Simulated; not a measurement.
Strongest site found for several adsorbates on fcc Cu (100).

Method: PBE (plane waves to 420 eV, PAW).

Counted are starts at which the adsorbate stayed whole and on top. Thin slabs; no dispersion, zero-point or thermal terms; negative values mean binding.

```tsv
adsorbate, area an adsorbate	reference	bonded to	E_ads (eV)	shortest bond to the host (Å)
N, 7 Å²	½ N2(g)	4 Cu	[?]	1.90
Cl, 7 Å²	½ Cl2(g)	Cu	-0.07	2.32
S, 26 Å²	⅛ S8(g)	4 Cu	-1.93	2.28
NH3, 26 Å²	NH3(g)	Cu	-0.38	[?]
OH, 7 Å²	H2O(g) − ½ H2(g)	2 Cu	0.54	1.96
Au, 26 Å²	an atom of fcc Au	4 Cu	[?]	2.57
Li, 7 Å²	an atom of bcc Li	4 Cu	[?]	[?]
W, 26 Å²	an atom of bcc W	4 Cu	4.80	2.49
Cu, 26 Å²	an atom of fcc Cu	4 Cu	0.59	2.42
```

Problem. What belongs in the gaps?

Solution. 
- N, 7 Å², E_ads (eV): 2.14
- NH3, 26 Å², shortest bond to the host (Å): 2.13
- Au, 26 Å², E_ads (eV): -0.10
- Li, 7 Å², E_ads (eV): -0.37
- Li, 7 Å², shortest bond to the host (Å): 2.59
